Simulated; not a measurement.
# TaSi2, point defects

Base system: an 18-atom supercell of TaSi2 (space group P6_222, No. 180) at its relaxed geometry.

```
CELL_PARAMETERS angstrom
      7.13816    -4.12122     0.00000
      2.37939     4.12122     0.00000
      0.00000     0.00000     6.56064
ATOMIC_POSITIONS crystal
  Ta 0.25000 0.25000 0.00000
  Ta 0.75000 0.75000 0.00000
  Ta 0.00000 0.50000 0.33333
  Ta 0.50000 0.00000 0.33333
  Ta 0.75000 0.25000 0.66667
  Ta 0.25000 0.75000 0.66667
  Si 0.92033 0.23901 0.00000
  Si 0.42033 0.73901 0.00000
  Si 0.34066 0.50000 0.33333
  Si 0.84066 0.00000 0.33333
  Si 0.92033 0.76099 0.66667
  Si 0.42033 0.26099 0.66667
  Si 0.07967 0.76099 0.00000
  Si 0.57967 0.26099 0.00000
  Si 0.65934 0.50000 0.33333
  Si 0.15934 0.00000 0.33333
  Si 0.07967 0.23901 0.66667
  Si 0.57967 0.73901 0.66667
```

One neutral defect a cell, atoms relaxed at fixed cell.

All numbers come from PBEsol (PAW; 420 eV plane waves; scalar-relativistic without spin-orbit coupling).

Base values:

```
Property    Value
--------  -------
Pressure  0.0 GPa
```

Question: The aim is a pressure between 13.9 GPa and 15.5 GPa. Which of these changes reaches it?
(A) Ta on a Si site (antisite)
(B) Ta vacancy
(C) Si interstitial (started 1.71 Å from the nearest host atom)

Answer: C, Si interstitial (started 1.71 Å from the nearest host atom). It gives 14.6 GPa; Ta on a Si site (antisite) gives 6.3 GPa; Ta vacancy gives -3.2 GPa. Changes not listed may reach it too

In so small a cell the defect repeats every few ångströms: this is an ordered compound, not a dilute defect. The final runs are not spin-polarised. An odd electron count without spin: Ta7Si11 and Ta5Si12.
